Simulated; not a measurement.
For Ag2S (Cmcm, No. 63, 6 atoms in the cell; start mp-36216; a measured phase of this formula has another space group), LDA (PAW) gives:

```
Quantity                Value
---------------  ------------
cohesive energy  3.72 eV/atom
band gap              0.61 eV
```

Problem. PBE0 (PAW) relaxes to a much looser structure (22.27 Å³/atom, against 18.25 Å³/atom under LDA), with some silver atoms at other positions. What does it give there for the same quantities?

Solution. 
- cohesive energy: 2.69 eV/atom (decreases by 1.03 eV/atom)
- band gap: 2.57 eV (goes up by 1.96 eV)

Changes are worked out from the printed values.

Unless a cell is named, each level is at its own relaxed cell (LDA 18.25, PBE0 22.27 Å³/atom). The two relaxed structures differ strongly, in volume and in where some of the silver atoms sit, so the changes mix the effect of the functional at a fixed structure with that of the structure.

Levels without +SOC have no spin–orbit coupling; where heavier elements are present it shifts gaps, mostly down, and can invert bands. Density-functional gaps are differences of (generalised) Kohn–Sham levels.

Caveats: the relaxation could not lower the start's symmetry, so the cell can be a saddle point above a distorted one (LDA, PBE0). The program's density-functional and Hartree–Fock values are scalar-relativistic unless marked +SOC, with PAW data made under PBE.

A start named mp-… is a Materials Project structure, which need not be a measured phase.
